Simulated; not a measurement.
A self-consistent single point of La2O3 (P3m1, 5 atoms in the cell) with the unnamed code.

Method of the run: PBE, harder PAW files (source: dft) (plane waves; the unnamed code).

```
CELL_PARAMETERS angstrom
      1.97985    -3.42920     0.00000
      1.97985     3.42920     0.00000
      0.00000     0.00000     6.16065
ATOMIC_POSITIONS crystal
  La 0.33333 0.66667 0.25512
  La 0.66667 0.33333 0.75300
  O  0.00000 0.00000 0.00000
  O  0.33333 0.66667 0.64700
  O  0.66667 0.33333 0.35300
```

Reference input (self-consistent single point, DFT, PBE, plane waves, default PAW files): basis.ecutwfc = 420 eV; kpoints.mp_grid.grid = 7 7 4; hamiltonian.xc = pbe; hamiltonian.pseudopotentials = {kind: paw} (the program's default PAW files); scf.occupations.method = fermi_dirac; scf.occupations.width = 0.05 eV. This run's input differs from it in these lines:

Unnamed-code input:
```diff
@@ -12,3 +12,3 @@
 basis:
-  ecutwfc: 420.0 eV
+  ecutwfc: 930.0 eV
 kpoints:
@@ -17,3 +17,3 @@
   xc: pbe
-  pseudopotentials: { kind: paw }
+  pseudopotentials: { kind: paw, source: dft }
 scf:
```

Log, with long lists cut:

```
SCF iter   1: F=—  HF=-14270.941664 eV  |F-HF|=—  |Δ(HF+E_count)|=         —  Δρ=7.46e-2  dr2=4.99e0  ethr=3.10e-3  ⟨swp⟩=5.3  Hψ=3288  notcnv=0
all-band conjugate gradients solve this SCF's bands
preconditioner: auto → Resta (q_TF=auto, 2.413 Å⁻¹)
SCF iter   2: F=—  HF=-14270.202778 eV  |F-HF|=—  |Δ(HF+E_count)|=   7.39e-1  Δρ=3.92e-2  dr2=1.53e0  ethr=3.10e-3  ⟨swp⟩=8.2  Hψ=2427  notcnv=0  defer=6
   [... lines left out ...]
SCF iter   8: F=—  HF=-14269.954011 eV  |F-HF|=—  |Δ(HF+E_count)|=   1.52e-4  Δρ=6.73e-5  dr2=7.01e-6  ethr=3.99e-7  ⟨swp⟩=2.4  Hψ=1255  notcnv=0  defer=28
SCF iter   9: F=—  HF=-14269.954134 eV  |F-HF|=—  |Δ(HF+E_count)|=   1.23e-4  Δρ=2.99e-5  dr2=8.14e-7  ethr=1.75e-8  ⟨swp⟩=2.5  Hψ=1221  notcnv=0  defer=28
SCF iter  10: F=—  HF=-14269.954134 eV  |F-HF|=—  |Δ(HF+E_count)|=   3.94e-9  Δρ=2.71e-5  dr2=4.91e-7  ethr=2.04e-9  ⟨swp⟩=2.4  Hψ=1216  notcnv=0  defer=28
SCF iter  11: F=-14269.954134 eV  HF=-14269.954134 eV  |F-HF|=8.95e-10  |Δ(HF+E_count)|=   8.52e-8  Δρ=4.58e-6  dr2=1.58e-8  ethr=2.50e-10  ⟨swp⟩=24.6  Hψ=6185  notcnv=0
SCF 1 converged in 11 iterations: F = -14269.954134 eV  dr2 = 1.58e-8
Free energy (F): -14269.954134 eV
Internal energy: -14269.954134 eV  (E = F + TS)
E sigma→0 (E₀):  -14269.954134 eV
Fermi energy:    11.428141 eV
--- Forces (eV/Å), atoms counted from 1 ---
  atom   1  La    -0.00000000    -0.00000000    -0.57509203
  atom   2  La     0.00000000     0.00000000     0.40666417
  atom   3  O     -0.00000000    -0.00000000    -0.03355650
  atom   4  O     -0.00000000    -0.00000000    -0.04885778
  atom   5  O      0.00000000     0.00000000     0.25084400
--- Stress (GPa, compression-positive) ---
       -0.470752      -0.000000       0.000000
       -0.000000      -0.470752      -0.000000
        0.000000       0.000000       0.617960
  P = ⅓ Tr σ = -0.1078 GPa (-1.078 kbar)
  The stress holds the Pulay correction. Without it, at fixed plane waves, as pw.x and ABINIT print it: P = -0.1100 GPa
```

The run converged in 11 iterations. Against the reference run the pressure moves little (-0.14 to -0.11 GPa), the largest force hardly changes (0.574 to 0.575 eV/Å) and the gap on the mesh moves little (3.759 to 3.760 eV).

The starting cell has typed, rounded lattice constants, without a prior relaxation at this level. Its lattice was rescaled by up to half a per cent. One atom was moved a little off its site on purpose. The unnamed code's pressure includes its estimate of the finite-basis (Pulay) stress.
